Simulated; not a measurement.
Start of a relaxation of Cu-slab on Co-slab (a run towards one local minimum of the spacing) (facing atoms over hollows or bridges; layers strained to one cell; started ferromagnetic):

```yaml
crystal:
  lattice:
    - [2.44522, 0.00000, 0.00000]
    - [-1.22261, 2.11762, 0.00000]
    - [0.00000, 0.00000, 32.41800]
  atoms:
    - { symbol: Co, position: [0.33333, 0.66667, 0.27762], spin: 1.7 }
    - { symbol: Co, position: [0.66667, 0.33333, 0.33916], spin: 1.7 }
    - { symbol: Co, position: [0.33333, 0.66667, 0.40070], spin: 1.7 }
    - { symbol: Co, position: [0.66667, 0.33333, 0.46224], spin: 1.7 }
    - { symbol: Cu, position: [0.00000, 0.00000, 0.53165] }
    - { symbol: Cu, position: [0.66667, 0.33333, 0.59523] }
    - { symbol: Cu, position: [0.33333, 0.66667, 0.65881] }
    - { symbol: Cu, position: [0.00000, 0.00000, 0.72239] }
```

Calculation: PBE+D3(BJ) (plane waves to 420 eV, PAW). No spin–orbit coupling. Its k-point mesh 21×21×1, Fermi–Dirac width 0.05 eV. A dipole correction is on.

Held fixed: the whole cell; x and y of atoms 7, 8 are held; free forces relaxed under 0.012 eV/Å.

Task: What does it relax into, and how much energy is released?

Result: The energy falls by 0.072 eV, and the end has space group P3m1, which the start had and the run cannot lower; the largest move of an atom within the cell is 0.107 Å (Cu5).

```yaml
crystal:
  lattice:
    - [2.44522, 0.00000, 0.00000]
    - [-1.22261, 2.11762, 0.00000]
    - [0.00000, 0.00000, 32.41800]
  atoms:
    - { symbol: Co, position: [0.33333, 0.66667, 0.27889], spin: 1.7 }
    - { symbol: Co, position: [0.66667, 0.33333, 0.33948], spin: 1.7 }
    - { symbol: Co, position: [0.33333, 0.66667, 0.40274], spin: 1.7 }
    - { symbol: Co, position: [0.66667, 0.33333, 0.46321], spin: 1.7 }
    - { symbol: Cu, position: [0.00000, 0.00000, 0.52833] }
    - { symbol: Cu, position: [0.66667, 0.33333, 0.59345] }
    - { symbol: Cu, position: [0.33333, 0.66667, 0.65815] }
    - { symbol: Cu, position: [0.00000, 0.00000, 0.72356] }
```
